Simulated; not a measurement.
```yaml
crystal:
  lattice:
    - [3.76086, 0.00000, 0.00000]
    - [-1.88043, 3.25700, 0.00000]
    - [0.00000, 0.00000, 45.54373]
  atoms:
    - { symbol: La, position: [0.00000, 0.00000, 0.99959] }
    - { symbol: La, position: [0.66667, 0.33333, 0.06704] }
    - { symbol: La, position: [0.33333, 0.66667, 0.13296] }
    - { symbol: La, position: [0.00000, 0.00000, 0.20041] }
    - { symbol: La, position: [0.33333, 0.66667, 0.26667] }
    - { symbol: La, position: [0.66667, 0.33333, 0.33292] }
    - { symbol: La, position: [0.33333, 0.66667, 0.40037] }
    - { symbol: La, position: [0.00000, 0.00000, 0.46630] }
    - { symbol: La, position: [0.66667, 0.33333, 0.53374] }
    - { symbol: La, position: [0.00000, 0.00000, 0.60000] }
    - { symbol: La, position: [0.33333, 0.66667, 0.66626] }
    - { symbol: La, position: [0.00000, 0.00000, 0.73370] }
    - { symbol: La, position: [0.66667, 0.33333, 0.79963] }
    - { symbol: La, position: [0.33333, 0.66667, 0.86708] }
    - { symbol: La, position: [0.66667, 0.33333, 0.93333] }
```

All values below come from PBE (plane waves to 420 eV, PAW). Scalar-relativistic, without spin–orbit coupling. Its k-point mesh 27×27×3, Fermi–Dirac width 0.1 eV.

Task: Which polytype is this, and how does it compare with the cubic form?

Result: La 15R (hcchc), stacking ACBABCBACABACBC, hexagonality 40 %, space group R-3m (a stacking that need not occur in nature); -3 meV/atom against 3C in energies extrapolated to zero smearing (the free energies at the 0.1 eV width lie much closer together, so the size of this small difference is uncertain), layer spacing over a = 0.8073 (ideal 0.8165).
